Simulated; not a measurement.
The structure below was relaxed with r2SCAN (PAW, spin-orbit coupling left out), earlier PAW set.

```
Se
1.0
    0.00000     3.14384     3.14384
    3.14384     0.00000     3.14384
    3.14384     3.14384     0.00000
Se
2
Direct
  0.00000   0.00000   0.00000
  0.25000   0.25000   0.25000
```

Find the space group and the Wyckoff positions.

Space group Fd-3m, origin choice 1 (No. 227); a = b = c = 6.2877 Å, α = β = γ = 90.00°

```json
[
 {"atom": "Se", "site": "8a", "symmetry": "-43m", "x": "0.0000", "y": "0.0000", "z": "0.0000"}
]
```

Describe the coordination.

The crystal has 8 atoms in its conventional cell. Lattice parameters: a = 6.288 Å, b = 6.288 Å, c = 6.288 Å, α = 90.00°, β = 90.00°, γ = 90.00°. Se is surrounded by 4 Se at 2.723 Å (tetrahedral). (Neighbours: up to the widest gap in distance over summed covalent radii, below 1.35, at either atom.)

Whether these cells are dynamically stable was not tested. The cell was made from C by this change: C → Se; the result is a hypothetical phase, not in the database extracts checked.
